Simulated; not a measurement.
BAs (Imm2), the program with PBE with spin-orbit coupling, rigid bands: Condition of this run: biaxial stress in (110) of -6.4 GPa (compression positive) (the target of the relaxation). band gap 0.98 eV, N_c = 2.39e19 cm⁻³ and N_v = 5.40e18 cm⁻³ at 300 K, conductivity masses along y (a = (-0.03, 2.40, 2.43) Å; b = (2.40, -0.03, 2.43) Å; c = (2.37, 2.37, 0.00) Å) of 0.376 mₑ (electrons) and 0.267 mₑ (holes). Take k_BT = 0.02585 eV.

Task: What thermal injection velocity √(2k_BT/πm) limits a ballistic channel along the direction named?

Result: 8.77e6 cm/s for electrons and 1.04e7 cm/s for holes, a ratio of √(m_h/m_e) = 0.843, for dilute carriers.

Task: What built-in voltage has an abrupt junction with N_A = 1e16 and N_D = 1e18 cm⁻³, all dopants ionised?

Result: V_bi = E_g/e − (k_BT/e) ln(N_c N_v/(N_A N_D)) = 0.98 − 0.02585 × 9.47 = 0.74 V. It follows the computed gap one for one.

Task: A film of it is 8 nm thick, with its normal along the direction named. Estimate the confinement energies in an infinite well.

Result: ħ²π²/(2m t²) = 0.376 eV·nm²/(m/mₑ × t²) gives 15.6 meV for electrons and 22.0 meV for holes, so the gap would widen to about 1.02 eV. Finite barriers and nonparabolic bands lower this, and with several valleys or bands the heaviest mass along the normal sets the lowest level, not this average.

Rigid, parabolic bands with the computed gap; masses take one relaxation time for all states. Geometry: cell and atoms relaxed with PBEsol.
